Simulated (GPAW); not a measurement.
Worked example: self-consistent single point of CaAs2Ru2 (I4/mmm, 5 atoms in the cell) in GPAW.

Method: LDA (Perdew-Wang 92), GPAW PAW datasets LDA (gpaw-data 1.0.1) (plane waves; GPAW 25.7.0).

```yaml
crystal:
  lattice:
    - [-2.10539, 2.10539, 5.24089]
    - [2.10539, -2.10539, 5.24089]
    - [2.10539, 2.10539, -5.24089]
  atoms:
    - { symbol: Ca, position: [0.00000, 0.00000, 0.00000] }
    - { symbol: As, position: [0.36594, 0.36594, 0.00000] }
    - { symbol: As, position: [0.63406, 0.63406, 0.00000] }
    - { symbol: Ru, position: [0.25000, 0.75000, 0.50000] }
    - { symbol: Ru, position: [0.75000, 0.25000, 0.50000] }
```

Reference input (self-consistent single point, DFT PBEsol, plane waves, GPAW PAW datasets PBEsol (made by gpaw-setup)): mode = pw; ecut = 600 eV; xc = PBEsol; kpts = 6 6 6; mesh shift (steps) = 0 0 0; occupations.name = fermi-dirac; occupations.width = 0.1 eV; nbands = -13; symmetry.symmorphic = false; symmetry.tolerance = 0.0005; maxiter = 100. This run's input differs from it in these lines:

```diff
@@ -16,3 +16,3 @@
 calc = GPAW(mode=PW(600),
-            xc='PBEsol',
+            xc='LDA',
             kpts={'size': (6, 6, 6), 'gamma': True},
```

Its files differ too (potentials: GPAW PAW datasets LDA (gpaw-data 1.0.1)).

Log, with long lists cut:

```
     iter     time        total  log10-change:
                         energy   eigst   dens
iter:   1 --:--:--   -38.920505
iter:   2 --:--:--   -39.047130   -0.71  -1.33
iter:   3 --:--:--   -38.615797   -1.73  -1.35
iter:   4 --:--:--   -38.418251   -1.66  -1.44
iter:   5 --:--:--   -38.283562   -2.26  -1.62
iter:   6 --:--:--   -38.278171   -3.62  -2.03
iter:   7 --:--:--   -38.258558c  -2.71  -2.05
iter:   8 --:--:--   -38.250457   -3.80  -2.49
iter:   9 --:--:--   -38.249695c  -4.70  -2.74
iter:  10 --:--:--   -38.249166c  -4.55  -3.04
iter:  11 --:--:--   -38.249067c  -5.62  -3.28
iter:  12 --:--:--   -38.248983c  -5.60  -3.30
iter:  13 --:--:--   -38.248992c  -6.29  -3.56
iter:  14 --:--:--   -38.249046c  -6.04  -3.62
iter:  15 --:--:--   -38.249039c  -7.47c -4.27c
Converged after 15 iterations.

Dipole moment: (-0.000000, 0.000000, 0.000000) |e|*Ang

Energy contributions relative to reference atoms: (reference = -387553.058413)

Kinetic:        +18.775187
Potential:      -19.296900
External:        +0.000000
XC:             -36.488166
Entropy (-ST):   -0.055285
Local:           -1.211518
SIC:             +0.000000
--------------------------
Free energy:    -38.276682
Extrapolated:   -38.249039

Showing only first 2 kpts
 Kpt  Band  Eigenvalues  Occupancy
  0    24      8.36897    1.91775
  0    25      8.36897    1.91775
  0    26      9.53040    0.00042
  0    27      9.55029    0.00035

  1    24      7.78617    1.99975
  1    25      7.93020    1.99893
  1    26      9.05258    0.04887
  1    27      9.81964    0.00002

Fermi level: 8.68389

No gap
   [... lines left out ...]
Energy (eV): -38.249039

Forces in eV/Ang:
  0 Ca    0.00000    0.00000   -0.00000
  1 As    0.00000   -0.00000   -0.35911
  2 As    0.00000   -0.00000    0.35911
  3 Ru    0.00000    0.00000    0.00000
  4 Ru    0.00000    0.00000    0.00000

Stress tensor:
     0.052957     0.000000    -0.000000
     0.000000     0.052957    -0.000000
    -0.000000    -0.000000     0.043783
Stress (GPa, Voigt): [ 8.4847  8.4847  7.0147 -0.     -0.      0.    ]
```

The run converged in 15 iterations. GPAW prints stress with tension positive. Against the reference run the pressure goes from -4.65 to -7.99 GPa and the largest force goes from 0.122 to 0.359 eV/Å.

The starting cell comes from a database of computed structures (which also holds hypothetical and non-ambient phases and stackings), without a prior relaxation at this level. Its lattice was rescaled by a random factor within 2.5 % of one. Spin polarisation is off. With a pressure of about -8 GPa the cell is away from its equilibrium volume at this level.

Cost on one core of a shared machine: roughly 2 min.
